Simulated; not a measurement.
Base system: CsPbCl3 in the cubic perovskite structure (space group Pm-3m, No. 221; a = 5.7356 Å). Axes: x, y, z lie along the cube axes.

Computed with PBE (PAW; 420 eV plane waves; without spin-orbit coupling).

It is then changed as follows: an isotropic linear strain of +1.20 %, atoms relaxed at fixed cell.

**Question.** Predict the stress tensor and what it implies for the stiffness.

**Answer.** Stress of the strained cell less that of the base (GPa, compression positive):
```
  -0.72    0.00    0.00
   0.00   -0.72    0.00
   0.00    0.00   -0.72
```

Then B = −ΔP/(ΔV/V₀) with ΔV/V₀ = 0.0364 gives secant stiffness values (nonlinear terms included at this strain): B ≈ 20 GPa.

Whether these cells are dynamically stable was not tested. Many cubic perovskites are stable only at high temperature; tilts and polar distortions were not tested. This is not the structure that CsPbCl3 has at room temperature and ambient pressure.
